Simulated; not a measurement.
## Effect of x(Hf) = 0.75, 12 atoms, I4/mmm on ZrO2

The parent structure is ZrO$_{2}$ in the fluorite structure (space group Fm-3m, No. 225; a = 5.0641 Å).

The other end (x = 1) is HfO$_{2}$ in the fluorite structure (space group Fm-3m, No. 225): 10.69 Å³/atom, gap 3.69 eV; this end may not be an ambient phase.

The change: Hf replaces 75.0 % of the Zr, ordered in a cell of 12 atoms (starting symmetry I4/mmm) and fully relaxed.

Level of theory: PBEsol/PAW, without spin-orbit coupling. Settings: 9×9×9 k-points, 0.05 eV Fermi–Dirac smearing, for the changed cell.

The volume per atom drops by 0.097 Å³, from 10.82 Å³ to 10.73 Å³ and the density increases by 3.435 g/cm³, from 6.30 g/cm³ to 9.74 g/cm³. The shortest interatomic distance drops by 0.009 Å (2.193 Å → 2.184 Å) and the band gap goes up by 0.11 eV (3.33 eV → 3.44 eV). The gap character (in this cell's own zone, which can be folded) comes out as direct at M and the mixing energy comes out as 0 meV/atom. The deviation of the volume from the linear (Vegard-type) interpolation is 0.0 % and the bowing parameter b of this ordering, from Eg = [1−x] Eg[0] + x Eg[1] − b x [1−x], comes out as 0.9 eV. The mean first-shell distances amounts to Zr–O 2.192 Å (end compound 2.193 Å), Hf–O 2.184 Å (end compound 2.184 Å).

These are small ordered cells, not random alloys; other orderings at the same x differ. With Hf present, leaving out spin-orbit coupling can change the band edges. No phonon test of stability was made. This is not the structure that ZrO2 has at room temperature and ambient pressure. This is not the structure that HfO2 has at room temperature and ambient pressure. k-point labels follow each cell's own Brillouin zone.
